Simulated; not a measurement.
**Report: zincblende GaAs (F-43m), uniaxial stress along [110]**

Cell and atoms are relaxed with PBEsol to each stress (compression positive); bands and masses by PBEsol with spin-orbit coupling, rigid bands (plane waves, PAW). Strains are changes of length against the unloaded cell.

```
CELL_PARAMETERS angstrom
      0.00000     2.82935     2.82935
      2.82935     0.00000     2.82935
      2.82935     2.82935     0.00000
ATOMIC_POSITIONS crystal
  Ga 0.00000 0.00000 0.00000
  As 0.25000 0.25000 0.25000
```

| stress (GPa) | strain [110] (%) | strain [1−10] (%) | strain [00−1] (%) | gap (eV) | mean mₑ* |
|---|---|---|---|---|---|
| -1.00 | 0.91 | -0.02 | -0.40 | 0.253 | - |
| 0 | 0 | 0 | 0 | 0.316 | - |
| 1.00 | -0.87 | 0.02 | 0.38 | 0.319 | - |
| 2.00 | -1.70 | 0.04 | 0.74 | 0.309 | - |

[110] is the direction of the load. Masses are conductivity masses at 300 K in electron masses, harmonic means over x, y and z.

Q: From the two loads next to zero, find the Young modulus and the ratio of transverse to axial strain, taking [1−10].

A: Between -1.00 and 1.00 GPa the strain along [110] changes by -1.78 % and that along [1−10] by 0.04 %. The modulus is 2.00/0.0178 = 112 GPa and the ratio of the strains 0.02 (PBEsol, atoms relaxed).

Q: How fast does the gap move on either side of zero load?

A: Under tension, (0.253 − 0.316) eV over -1.00 GPa = 63 meV/GPa, or about -6.9 eV per unit strain; under compression, (0.309 − 0.316) eV over 2.00 GPa = -4 meV/GPa, or about 0.4 eV per unit strain. The two slopes part by 67 meV/GPa; gaps are resolved to about 0.01 eV, which allows 15 meV/GPa, so they differ.

Masses are those of dilute carriers in rigid bands with one relaxation time, without polarons. Third decimals of gaps are kept for the arithmetic. Every relaxation keeps the zincblende phase (space group Imm2 under this load), so a transition, a distortion that breaks the symmetry or fracture can't show.
